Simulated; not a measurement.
The starting structures come from a database of crystals and need not be the phases stable at ambient conditions.

By PBEsol, the system below comes out a metal.

The ballistic (Sharvin) conductance counts the channels at the Fermi level: G/A = (e²/h) × channels of both spins per area.

Consider the following.

```
CELL_PARAMETERS angstrom
      3.92517     0.00000     0.00000
      0.00000     4.91475     0.00000
      1.96259     0.00000     3.46867
ATOMIC_POSITIONS crystal
  Co 0.66667 0.75000 0.66667
  Co 0.33333 0.25000 0.33333
  Co 0.00000 0.50000 0.00000
  Co 0.00000 0.00000 0.00000
  Ge 0.33333 0.75000 0.33333
  Ge 0.66667 0.25000 0.66667
```

Space group of this cell: Cmcm. The cell is strained (lengths across the current scaled by 0.98, ions clamped); by PBEsol its mean pressure is -1.3 GPa.

Signs of the converged moments (0: under 0.4 μB), in the order of the atoms: 0 0 0 0 0 0.

The current flows along the normal of the first two printed cell vectors. No spin-orbit coupling; the value is a mean over 0.1 eV about the Fermi level. The run is spin-polarised; it started from ferromagnetic moments on Co, lost them and converged to a non-magnetic state, which was not compared with other magnetic orders.

Question: Compute, with PBEsol run with an electronic-structure code, the ballistic conductance per area.

Answer: 0.69 × 10¹⁵ S/m² for both spins.
